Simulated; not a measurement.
System: CdI₂ (P6₃mc, No. 186, 6 atoms in the cell; start mp-28248; another space group than a measured phase of this formula). Method: PBE-D4 (PAW).

Run with plane-wave cutoff 500 eV, 12×12×4 k mesh (along the axes of the cell as run), gaussian smearing 0.02 eV, scalar-relativistic PAW data made under PBE.

Cell (relaxed at this level):

```cif
data_Cd2I4
_chemical_formula_sum 'Cd2 I4'
_space_group_name_H-M_alt 'P 1'
_space_group_IT_number 1
_cell_length_a 4.23889
_cell_length_b 4.23889
_cell_length_c 13.63512
_cell_angle_alpha 90.000
_cell_angle_beta 90.000
_cell_angle_gamma 120.000
loop_
_space_group_symop_operation_xyz
  'x, y, z'
loop_
_atom_site_label
_atom_site_type_symbol
_atom_site_fract_x
_atom_site_fract_y
_atom_site_fract_z
_atom_site_occupancy
Cd1 Cd 0.33333 0.66667 0.49996 1
Cd2 Cd 0.66667 0.33333 0.99996 1
I1 I 0.00000 0.00000 0.62696 1
I2 I 0.00000 0.00000 0.12696 1
I3 I 0.66667 0.33333 0.37309 1
I4 I 0.33333 0.66667 0.87309 1
```

Task: Give the computed band gap.

Result: 
band gap: 2.17 eV (on the SCF k mesh)

Note: the relaxation could not lower the start's symmetry, so the cell can be a saddle point above a distorted one.

Spin–orbit coupling is not included; with these elements it can move the gap by several tenths of an eV or more.

The computed numbers hold no vibrational or temperature effects.

Computing time: about 6 core-minutes (a rough figure).

A start named mp-… is a Materials Project structure, which need not be a measured phase.

The program is a quantum-chemistry and plane-wave code.
